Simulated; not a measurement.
**A self-consistent single point of CdH2O2 (P-3m1, 5 atoms in the cell) with the unnamed code**

Level of theory: PBEsol, PAW files made with PBE (plane waves; the unnamed code).

Input:

Unnamed-code input:
```yaml
crystal:
  lattice:
    - [3.48248400, 0.00000000, 0.00000000]
    - [-1.74124200, 3.01591900, 0.00000000]
    - [0.00000000, 0.00000000, 4.59933600]
  atoms:
    - { symbol: Cd, position: [0.00000000, 0.00000000, 0.00000000] }
    - { symbol: H, position: [0.66666700, 0.33333300, 0.55096000] }
    - { symbol: H, position: [0.33333300, 0.66666700, 0.44904000] }
    - { symbol: O, position: [0.66666700, 0.33333300, 0.75937000] }
    - { symbol: O, position: [0.33333300, 0.66666700, 0.24063000] }
kpoints:
  mp_grid:
    grid: [9, 9, 6]
hamiltonian:
  xc: pbesol
  pseudopotentials:
    paw: { folder: ./paw }
    kind: paw
scf:
  occupations:
    method: fixed
output:
  forces: true
  eigenvalues: true
  stress: true
```

The program printed (abridged):

```
WARN the atoms were moved onto the symmetric positions of the space group found under crystal.symmetry.tolerance 1.0e-5 (fractional …
WARN basis.ecutwfc = 420 eV, the default
Pseudopotentials: kind: paw
Pseudopotential: Cd, paw, valence charge 20
Pseudopotential: H, paw, valence charge 1
Pseudopotential: O, paw, valence charge 6
Crystal: 5 atoms, lattice volume = 48.306 Å³
Basis set: ecut = 420 eV, 945 PW (Γ), exchange–correlation on 48×48×64 points (8 copies of the dense FFT grid, shifted against one another)
Bands: 22, of which v1, the nominal top of the filled ones, is band 17 counted from 1 (16 counted from 0)
Symmetry: 12 space group operations
Space group: P-3m1 (ITA 164), of the structure as read, at distance tolerance 3.6e-5 Å
k-points: 62 of 486
PAW frozen core: Cd, regenerated for the run's functional, and the local potential with it
PAW frozen core: O, regenerated for the run's functional, and the local potential with it
Initial density: superposition of atomic densities (chi_scale 0.1, normalization cell, long waves kept (reshape's long-wave potential 0.10 eV rms))
Initial wavefunctions: pseudopotential atomic-orbital guess
Eigensolver: davidson
Functional: x = pbesol(κ = 0.804, μ = 0.12345679012345678), c = pbesol(β = 0.046)
SCF iter   1: F=—  HF=-9339.313675 eV  |F-HF|=—  |Δ(HF+E_count)|=         —  Δρ=1.06e-1  dr2=5.44e0  ethr=3.10e-3  ⟨swp⟩=4.5  Hψ=5022  notcnv=0  defer=166
all-band conjugate gradients solve this SCF's bands
preconditioner: auto → Resta (q_TF=auto, 2.573 Å⁻¹)
SCF iter   2: F=—  HF=-9337.574101 eV  |F-HF|=—  |Δ(HF+E_count)|=    1.74e0  Δρ=3.82e-2  dr2=8.44e-1  ethr=3.10e-3  ⟨swp⟩=3.0  Hψ=3205  notcnv=0  defer=165
SCF iter   3: F=—  HF=-9337.351687 eV  |F-HF|=—  |Δ(HF+E_count)|=   2.22e-1  Δρ=1.58e-2  dr2=1.13e-1  ethr=2.48e-3  ⟨swp⟩=2.4  Hψ=1954  notcnv=0  defer=180
SCF iter   4: F=—  HF=-9337.333818 eV  |F-HF|=—  |Δ(HF+E_count)|=   1.79e-2  Δρ=6.25e-3  dr2=1.91e-2  ethr=3.33e-4  ⟨swp⟩=3.0  Hψ=2541  notcnv=0  defer=182
SCF iter   5: F=—  HF=-9337.331461 eV  |F-HF|=—  |Δ(HF+E_count)|=   2.36e-3  Δρ=1.88e-3  dr2=1.14e-3  ethr=5.61e-5  ⟨swp⟩=2.0  Hψ=2275  notcnv=0  defer=184
SCF iter   6: F=—  HF=-9337.332653 eV  |F-HF|=—  |Δ(HF+E_count)|=   1.19e-3  Δρ=2.66e-4  dr2=3.20e-5  ethr=3.35e-6  ⟨swp⟩=2.4  Hψ=2154  notcnv=0  defer=184
SCF iter   7: F=—  HF=-9337.332729 eV  |F-HF|=—  |Δ(HF+E_count)|=   7.59e-5  Δρ=4.82e-5  dr2=1.17e-6  ethr=9.42e-8  ⟨swp⟩=2.0  Hψ=2231  notcnv=0  defer=184
SCF iter   8: F=-9337.332732 eV  HF=-9337.332732 eV  |F-HF|=9.88e-8  |Δ(HF+E_count)|=   2.67e-6  Δρ=1.25e-5  dr2=9.57e-8  ethr=2.94e-10  ⟨swp⟩=11.0  Hψ=7448  notcnv=0
SCF 1 converged in 8 iterations: F = -9337.332732 eV  dr2 = 9.57e-8
SCF converged after 8 iterations
Free energy (F): -9337.332732 eV
Harris-Foulkes:  -9337.332732 eV  (|F-HF|=9.88e-8)
Internal energy: -9337.332732 eV  (E = F + TS)
E sigma→0 (E₀):  -9337.332732 eV
Fermi energy:    6.369618 eV
--- Per-component energies (eV) ---
  E_band       = -512.601948
  E_kinetic    = 804.674053
  E_local      = -4506.464819  (includes V_loc(G=0)·N_el)
  E_nonlocal   = 233.690259
  E_hartree    = 2001.125452
  E_xc         = -312.908232
  E_vxc        = -397.916999  (∫ρ·V_xc dr)
  E_paw        = -4347.610346  (= ΣΔE_a)
  E_vpaw       = -648.829560  (= ΣTr[D̂ρ^β])
  E_aug_tail   = -0.000136  (compensation charges beyond the density's cutoff)
  E_ewald      = -3210.251499
  E_core_change = 0.412537  (= ΣΔE_core)
  E_smearing   = -0.000000  (= −TS)
  E_closure    = -0.000000  (closes the sum)
  Σ components = -9337.332732   (vs F -9337.332732, Δ=0.00e0)
--- Forces (eV/Å), atoms counted from 1 ---
  atom   1  Cd     0.00000000    -0.00000000     0.00000000
  atom   2  H     -0.00000000     0.00000000    -0.94287415
  atom   3  H      0.00000000    -0.00000000     0.94287415
  atom   4  O      0.00000000    -0.00000000     0.92569527
  atom   5  O     -0.00000000     0.00000000    -0.92569527
  max |Σ_I F_I| component: 2.31e-18 eV/Å
--- Stress (GPa, compression-positive) ---
        1.193559       0.000000       0.000000
       -0.000000       1.193559       0.000000
        0.000000       0.000000       6.179189
  P = ⅓ Tr σ = 2.8554 GPa (28.554 kbar)
  The stress holds the Pulay correction. Without it, at fixed plane waves, as pw.x and ABINIT print it: P = 2.4186 GPa
--- Band table (eV; the first three rows and the last of 62) ---
  k-point 0: bands = ["-93.1519", "-54.3146", "-54.2601", "-54.2601", "-12.3095", "-11.2162", "-1.4379", "-0.0930", "-0.0930", "0.7347", "0.7347", "1.4375", "2.0602", "5.2264", "5.2264", "6.0293", "6.0293", "8.0706", "12.4805", "16.5793", "19.3190", "19.3190"]…
  k-point 1: bands = ["-93.1519", "-54.3146", "-54.2601", "-54.2601", "-12.2488", "-11.2922", "-1.3208", "-0.0886", "-0.0886", "0.7319", "0.7319", "1.4106", "1.8367", "5.1494", "5.1494", "6.1155", "6.1155", "8.4715", "12.4224", "16.3845", "19.3039", "19.3039"]…
  k-point 2: bands = ["-93.1519", "-54.3146", "-54.2601", "-54.2601", "-12.0854", "-11.4855", "-1.0380", "-0.0797", "-0.0797", "0.7264", "0.7264", "1.2129", "1.5163", "5.0262", "5.0262", "6.2581", "6.2581", "9.4814", "11.8920", "16.5531", "19.0822", "19.2937"]…
  k-point 61: bands = ["-93.1515", "-54.3137", "-54.2651", "-54.2651", "-11.5935", "-11.5935", "-0.3917", "-0.3917", "0.3164", "0.3164", "0.7688", "1.8253", "1.8253", "3.0407", "3.7806", "5.4477", "5.4477", "13.6575", "14.5241", "15.2141", [...]
```

The run converged in 8 iterations.

The starting cell comes from a database of computed structures (which also holds hypothetical and non-ambient phases and stackings), without a prior relaxation at this level. Its lattice was rescaled by a random factor within 2.5 % of one. The unnamed code's pressure includes its estimate of the finite-basis (Pulay) stress.
